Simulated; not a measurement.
A self-consistent single point of MoS2 (P1, 6 atoms in the cell) with the unnamed code.

Method: HSE06, default PAW files made with PBE (plane waves; the unnamed code).

```xyz
6
Lattice="3.1922 0.0000 0.0000 -1.5961 2.7646 0.0000 0.0000 0.0000 13.3783" Properties=species:S:1:pos:R:3 pbc="T T T"
Mo     1.6399     1.0086     3.3975
Mo    -0.0419     1.7518    10.0342
S      1.5616     0.9384     8.4125
S     -0.0437     1.7788     4.8750
S     -0.0037     1.8214     1.7147
S      1.6761     0.9946    11.7010
```

Reference input (self-consistent single point, DFT, HSE06, plane waves, default PAW files made with PBE): basis.ecutwfc = 30.9 Ry; kpoints.mp_grid.grid = 5 5 1; hamiltonian.xc = hse06; hamiltonian.pseudopotentials = {kind: paw} (the program's default PAW files); scf.occupations.method = fixed. This run's input differs from it in these lines:

Unnamed-code input:
```diff
@@ -13,3 +13,3 @@
 basis:
-  ecutwfc: 30.9 Ry
+  ecutwfc: 24.6 Ry
 kpoints:
```

The program printed (abridged):

```
   [... inner SCF lines left out ...]
SCF 1 stopped early in 6 iterations: F = -13524.865957 eV  dr2 = 1.60e-5
Functional: x = pbe(κ = 0.804, μ = 0.2195149727645171) + 0.25 (exact − pbe) at short range (hse, ω = 0.20786987370883472 Å⁻¹), c = pbe(β = 0.06672455060314922); HSE06 as pw.x's `hse` composes it (authors' and Libxc's form: `xc: wpbeh`)
Exchange kernel: α = 0.2500, screened, ω = 0.2079 Å⁻¹, Wigner–Seitz truncation, v(0) = 1022.7444 eV·Å³, q-mesh 5×5×1, nearest image of the exchange supercell L = 13.38 Å, pair-density grid 15×15×60, without the augmentation charges, whose exchange [...]
SCF 2 stopped early in 10 iterations: F = -13530.700334 eV  dr2 = 3.68e-6
hybrid outer 1: dexx = +2.235e-2 eV, tail = 4.01e-5 eV
Exchange kernel: α = 0.2500, screened, ω = 0.2079 Å⁻¹, Wigner–Seitz truncation, v(0) = 1022.7444 eV·Å³, q-mesh 5×5×1, nearest image of the exchange supercell L = 13.38 Å, pair-density grid 15×15×60, without the augmentation charges, whose exchange [...]
SCF 3 converged in 8 iterations: F = -13530.700136 eV  dr2 = 1.00e-9
hybrid outer 2: dexx = +1.011e-6 eV, tail = 2.04e-8 eV, Δε = 1.68e-3 eV (about 3.88e-5 eV left of the loop's levels), ΔF = 3.52e-3 eV/Å (tail 4.55e-4)
hybrid SCF converged: 2 outer / 18 inner (+6 warm-up), last move |dexx| = 1.01e-6 eV, tail = 2.04e-8 eV
Stability not checked (fock_operator)
Free energy (F): -13530.700136 eV
Frozen-core exchange: fock
Internal energy: -13530.700136 eV  (E = F + TS)
E sigma→0 (E₀):  -13530.700136 eV
Fermi energy:    8.729620 eV
--- Forces (eV/Å), atoms counted from 1 ---
  atom   1  Mo    -1.50953870    -2.58795657    -3.31748971
  atom   2  Mo     1.06198865     2.25186321     0.30602926
  atom   3  S     -0.03185936    -0.96576332     1.57499756
  atom   4  S      1.17732551     1.71394100     1.20472625
  atom   5  S      0.33262279     0.87460385     2.12190689
  atom   6  S     -1.03055912    -1.28668008    -1.89046632
--- Stress (GPa, compression-positive) ---
       -4.295966       0.579435      -0.646063
        0.579435      -7.198977       0.655190
       -0.646063       0.655190      -9.473213
  P = ⅓ Tr σ = -6.9894 GPa (-69.894 kbar)
  The stress holds the Pulay correction. Without it, at fixed plane waves, as pw.x and ABINIT print it: P = -7.4758 GPa
```

The run converged, with 24 iterations in all over 3 SCF loops. Against the reference run the free energy rises by 5.1 meV/atom, the pressure moves little (-7.01 to -6.99 GPa), the largest force hardly changes (4.466 to 4.470 eV/Å) and the gap on the mesh moves little (1.662 to 1.663 eV).

The starting cell comes from a database of computed structures (which also holds hypothetical and non-ambient phases and stackings), without a prior relaxation at this level. Its atoms were displaced at random from the sites of space group no. 194. Forces in this geometry exceed 1 eV/Å. The unnamed code's pressure includes its estimate of the finite-basis (Pulay) stress. The cutoff lies below the one recommended for these files.

Cost on one core of a shared machine: roughly 30 s.
